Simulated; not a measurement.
A junction of CaS and CaSe (rock salt type) with the (001) plane, the lattice of CaS, plain interfaces has a valence offset of +0.61 eV and a conduction offset of +0.01 eV (CaSe less CaS; cell of 6/6 layers).

Plane-wave PAW runs of the program at 420 eV without spin–orbit coupling: superlattices relaxed at PBE give the line-up of the potential, and HSE06 the edges of the strained bulks, on coarser meshes and at the points of PBE's edges. Conduction edges are the lowest valleys, and lattices are PBE's, which mostly lie over measured ones. Materials are held in the type named, stable or not, and perovskites are cubic and untilted by symmetry.

The pair is picked from cases where an offset moves by 0.05 eV or more; larger jumps than 0.2 eV per 1 % of strain, or 0.6 eV, are left out as doubtful line-ups.

**Question.** How do they change on going to the (110) plane (cell of 7/7 layers)?

**Answer.** The valence offset moves by +0.24 eV to +0.85 eV, and the conduction offset stays within 0.05 eV, at +0.04 eV.
